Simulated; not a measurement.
The starting structures come from a database of crystals and need not be the phases stable at ambient conditions.

 Where the default PAW files enter, the runs use the earlier of the program's two default sets.

Crystal: Cs2PtC2 (P-3m1, not sure to be the ambient phase, 5 atoms a cell, 29.3 Å³ an atom); both levels run on this one cell.

Complex bands along the normal of (001) by the program (plane waves, PAW, no spin-orbit coupling). r2SCAN gives a gap of 1.33 eV and a slowest mid-gap decay of 0.113 1/Å.

Problem. What does PBE give on the same cell, and what does that do to the current through 2 nm?

Solution. Gap 1.19 eV, κ = 0.107 1/Å. The mid-gap transmission through 2 nm changes by exp(2 × 20 × (0.113 − 0.107)) = a factor of 1.3 against r2SCAN.

The program is an electronic-structure code.
